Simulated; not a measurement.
Input:

```
CELL_PARAMETERS angstrom
      0.00000     4.54233     4.54233
      4.54233     0.00000     4.54233
      4.54233     4.54233     0.00000
ATOMIC_POSITIONS crystal
  Rb 0.75000 0.75000 0.75000
  Rb 0.25000 0.25000 0.25000
  Rb 0.50000 0.50000 0.50000
  Ga 0.00000 0.00000 0.00000
  F  0.79085 0.20915 0.20915
  F  0.20915 0.79085 0.79085
  F  0.20915 0.79085 0.20915
  F  0.79085 0.20915 0.79085
  F  0.20915 0.20915 0.79085
  F  0.79085 0.79085 0.20915
```

No spin polarisation.

The values are results of r2SCAN (PAW; 500 eV plane waves; without spin-orbit coupling), not measurements. Γ-centred 7×7×7 mesh, Fermi–Dirac width 0.05 eV.

Predict the band gap.

6.71 eV.

Estimate the electron mass.

0.49 mₑ (at Γ).

Predict the width of the top valence band.

0.07 eV.

The cells carry an imposed strain or load. Masses are band curvatures over ±0.01 Å⁻¹ around the edge. No phonon test of stability was made. The cell was made from Rb3GaF6 (space group Fm-3m, No. 225; a cell from a computed database, its experimental status unchecked) by this change: isotropic strain +0.85 %.
